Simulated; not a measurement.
Step 8 of a relaxation of a melt-quenched model of amorphous W16Si12N24. It is a model cell: composition and starting density were chosen by hand, and all elements were melted together.

```xyz
52
Lattice="8.5372 0.0000 0.0000 0.0000 8.5372 0.0000 0.0000 0.0000 8.5372" Properties=species:S:1:pos:R:3 pbc="T T T"
W      6.2871     0.4267     2.0143
W      6.4849     5.6462     5.5659
W      5.1050     7.5361     8.5823
W      6.8173     0.6793     7.5077
W      7.7022     7.4589     4.0259
W      3.0413     5.3804     5.1381
W      1.9614     6.6059     0.4380
W      2.7355     0.7867     0.2958
W      8.3605     5.8877     7.4722
W      4.2931     7.1853     2.8460
W      6.2312     1.9333     4.4869
W      0.3814     0.2775     1.4675
W      2.4320     1.6665     6.3654
W      5.1104     8.1043     5.2636
W      0.1878     3.0456     6.7908
W      1.5542     7.5573     5.2500
Si     3.2301     7.6407     6.9894
Si     1.7753     7.1588     2.8003
Si     2.9717     0.8569     2.9802
Si     0.6731     8.4914     7.4688
Si     4.7239     3.1677     6.6186
Si     7.9638     3.0099     0.9788
Si     2.1256     3.6330     2.2397
Si     7.0134     5.6977     1.8038
Si     4.1302     4.9797     0.3801
Si     4.9435     2.5345     1.1706
Si     0.1283     4.4543     4.2009
Si     0.3979     1.4809     3.6561
N      7.0491     0.3197     5.5163
N      7.5247     7.3783     1.9581
N      3.3144     2.3186     1.9735
N      4.8566     1.5063     6.0817
N      4.8579     3.5689     8.3358
N      1.8352     4.4330     3.7749
N      8.1781     2.7514     4.6999
N      4.7386     6.0981     4.5802
N      6.2706     2.6244     2.2939
N      5.2716     5.8408     1.4435
N      3.1069     3.5927     6.0206
N      7.3758     5.3091     3.4409
N      1.9661     1.1149     4.4144
N      4.6365     0.6052     3.5577
N      5.8681     3.7356     5.4483
N      0.5948     2.7119     2.2273
N      7.2484     2.5619     7.9977
N      8.0189     4.7988     0.7101
N      2.6280     4.7756     1.1219
N      6.5078     6.4327     7.4440
N      1.4625     2.4331     8.0438
N      3.6639     6.0359     7.6565
N      5.1248     0.9862     0.3808
N      0.1055     5.8487     5.4197
```

These are PBE, scalar-relativistic without spin-orbit coupling (plane waves to 420 eV, PAW) values and carry that method's errors. Sampling: one k-point at (1/4, 1/4, 1/4); Fermi-Dirac width 0.1 eV; no spin polarisation.

### Question
Predict the force on each atom.

### Answer

| atom | Fx | Fy | Fz |
|---|---|---|---|
| W1 | 0.00 | -0.04 | 0.18 |
| W2 | 0.01 | -0.43 | -0.50 |
| W3 | 0.02 | 0.10 | 0.05 |
| W4 | -0.41 | 0.45 | 0.10 |
| W5 | -0.13 | 0.18 | 0.03 |
| W6 | -0.08 | 0.04 | 0.03 |
| W7 | -0.26 | -0.07 | 0.15 |
| W8 | 0.15 | 0.08 | 0.03 |
| W9 | 0.45 | -0.34 | 0.30 |
| W10 | -0.15 | -0.37 | -0.07 |
| W11 | -0.33 | -0.46 | 0.38 |
| W12 | 0.25 | -0.39 | -0.30 |
| W13 | 0.06 | -0.26 | -0.05 |
| W14 | 0.03 | -0.14 | 0.73 |
| W15 | -0.19 | -0.25 | 0.13 |
| W16 | -0.25 | 0.04 | -0.07 |
| Si17 | 0.29 | 0.19 | -0.24 |
| Si18 | 0.27 | 0.02 | 0.01 |
| Si19 | -0.26 | -0.10 | -0.03 |
| Si20 | 0.09 | -0.06 | 0.09 |
| Si21 | -0.52 | -0.03 | -0.23 |
| Si22 | -1.94 | 0.94 | 1.55 |
| Si23 | -0.13 | -0.31 | 0.19 |
| Si24 | -0.13 | 0.03 | -0.13 |
| Si25 | 0.07 | 0.08 | -0.11 |
| Si26 | -0.42 | -0.35 | 0.12 |
| Si27 | 0.34 | 0.21 | 0.31 |
| Si28 | -0.12 | 0.17 | -0.02 |
| N29 | -0.12 | 0.00 | -0.38 |
| N30 | -0.02 | -0.04 | -0.11 |
| N31 | 0.34 | 0.15 | -0.12 |
| N32 | 0.47 | 0.05 | 0.07 |
| N33 | -0.12 | 0.23 | -0.09 |
| N34 | -0.24 | -0.13 | -0.32 |
| N35 | 0.59 | 0.29 | 0.19 |
| N36 | 0.14 | 0.13 | 0.02 |
| N37 | 0.67 | 0.47 | -0.90 |
| N38 | 0.04 | -0.08 | 0.24 |
| N39 | 0.07 | 0.02 | 0.10 |
| N40 | -0.09 | 0.00 | 0.15 |
| N41 | 0.04 | 0.01 | 0.07 |
| N42 | 0.17 | 0.26 | -0.35 |
| N43 | 0.31 | 0.11 | 0.02 |
| N44 | 0.34 | -0.18 | -0.64 |
| N45 | 0.77 | -0.46 | -0.18 |
| N46 | 0.03 | 0.01 | 0.00 |
| N47 | -0.03 | 0.02 | -0.12 |
| N48 | -0.45 | 0.50 | -0.11 |
| N49 | 0.42 | -0.29 | -0.34 |
| N50 | 0.03 | 0.09 | 0.14 |
| N51 | -0.08 | -0.14 | -0.01 |
| N52 | 0.02 | 0.04 | 0.05 |
(forces in eV/Å)
